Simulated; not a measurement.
Consider a 40-atom cell of (Ca,Sr)ZrO3 started in the GdFeO3-type perovskite structure, site fractions Ca 0.875, Sr 0.125, short-range order -0.14 in the first shell of the mixed sites (0 is random, a negative value favours unlike neighbours), space group Cm at the end. Its start:

```yaml
crystal:
  lattice:
    - [-5.84395, 0.00000, -5.67008]
    - [5.84248, 0.00000, -5.66856]
    - [-0.00073, -8.12260, -5.66932]
  atoms:
    - { symbol: Ca, position: [0.34348, 0.89127, 0.75000] }
    - { symbol: Sr, position: [0.85186, 0.39313, 0.75000] }
    - { symbol: Ca, position: [0.15601, 0.60474, 0.25174] }
    - { symbol: Ca, position: [0.65775, 0.10648, 0.24826] }
    - { symbol: Ca, position: [0.14389, 0.09646, 0.24850] }
    - { symbol: Ca, position: [0.64239, 0.59496, 0.25150] }
    - { symbol: Ca, position: [0.35691, 0.40490, 0.75000] }
    - { symbol: Ca, position: [0.85808, 0.90896, 0.75000] }
    - { symbol: Zr, position: [0.49919, 0.50132, 0.00049] }
    - { symbol: Zr, position: [0.00036, 0.99691, 0.00167] }
    - { symbol: Zr, position: [0.00137, 0.50131, 0.00173] }
    - { symbol: Zr, position: [0.49746, 0.99793, 0.00128] }
    - { symbol: Zr, position: [0.25310, 0.75304, 0.49827] }
    - { symbol: Zr, position: [0.74874, 0.24921, 0.49872] }
    - { symbol: Zr, position: [0.74968, 0.75181, 0.49951] }
    - { symbol: Zr, position: [0.25203, 0.24858, 0.49833] }
    - { symbol: O, position: [0.47699, 0.77968, 0.55151] }
    - { symbol: O, position: [0.97453, 0.26469, 0.55064] }
    - { symbol: O, position: [0.02563, 0.72375, 0.44792] }
    - { symbol: O, position: [0.52724, 0.22598, 0.44096] }
    - { symbol: O, position: [0.32662, 0.52805, 0.44549] }
    - { symbol: O, position: [0.82950, 0.03229, 0.43783] }
    - { symbol: O, position: [0.17069, 0.96993, 0.55658] }
    - { symbol: O, position: [0.66834, 0.47215, 0.55311] }
    - { symbol: O, position: [0.97727, 0.77651, 0.94342] }
    - { symbol: O, position: [0.47145, 0.27525, 0.94689] }
    - { symbol: O, position: [0.51732, 0.72012, 0.06217] }
    - { symbol: O, position: [0.02211, 0.22355, 0.05451] }
    - { symbol: O, position: [0.21820, 0.91695, 0.05904] }
    - { symbol: O, position: [0.72355, 0.42167, 0.05208] }
    - { symbol: O, position: [0.27850, 0.58120, 0.94849] }
    - { symbol: O, position: [0.77518, 0.06533, 0.94936] }
    - { symbol: O, position: [0.69346, 0.66601, 0.75000] }
    - { symbol: O, position: [0.19682, 0.15834, 0.75000] }
    - { symbol: O, position: [0.80132, 0.84126, 0.25021] }
    - { symbol: O, position: [0.30153, 0.34147, 0.24979] }
    - { symbol: O, position: [0.40716, 0.95205, 0.24945] }
    - { symbol: O, position: [0.90660, 0.45150, 0.25055] }
    - { symbol: O, position: [0.10696, 0.55939, 0.75000] }
    - { symbol: O, position: [0.59072, 0.05189, 0.75000] }
```

Calculation: PBE (plane waves to 420 eV, PAW). No spin–orbit coupling; PBE gaps are too small against experiment. Its k-point mesh 3×3×3, Fermi–Dirac width 0.01 eV.

Predict the alloy's volume, bond lengths and gap.


| Property | Value |
|---|---|
| volume per atom | 13.28 Å³ |
| Ca–O bonds | 2.592 Å on average, from 2.346 to 2.947 (56) |
| Ca–Zr bonds | 3.512 Å on average, from 3.302 to 3.790 (56) |
| O–Zr bonds | 2.114 Å on average, from 2.098 to 2.129 (48) |
| O–Sr bonds | 2.654 Å on average, from 2.447 to 2.867 (8) |
| PBE gap over the mesh and listed points off it | 3.98 eV |
